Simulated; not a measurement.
# (ZnS)3/(CdS)1 wurtzite (0001) superlattice on CdS (ZnS held in this type, which need not be the stable form)

A (0001) superlattice of 3 layers of ZnS and 1 of CdS (both in the wurtzite type), in-plane lattice that of CdS; the cell holds Zn3S4Cd1 (ZnS held in this type, which need not be the stable form).

These are PBE (plane waves to 420 eV, PAW) values and carry that method's errors. No spin–orbit coupling; PBE gaps are too small against experiment. Its k-point mesh 9×9×2, Fermi–Dirac width 0.01 eV.

The period comes out as 12.42 Å and the in-plane lattice vector comes out as 4.196 Å. The strain of bulk ZnS held on this lattice, in plane and along the normal is +9.14 %, then -4.74 % and the PBE gap of the superlattice over the mesh and listed points off it is 1.33 eV.

```
CELL_PARAMETERS angstrom
      4.19629     0.00000     0.00000
     -2.09815     3.63410     0.00000
      0.00000     0.00000    12.41983
ATOMIC_POSITIONS crystal
  Zn 0.33333 0.66667 0.99363
  S  0.33333 0.66667 0.18363
  Zn 0.66667 0.33333 0.23516
  S  0.66667 0.33333 0.42522
  Zn 0.33333 0.66667 0.47634
  S  0.33333 0.66667 0.66606
  Cd 0.66667 0.33333 0.73437
  S  0.66667 0.33333 0.94142
```
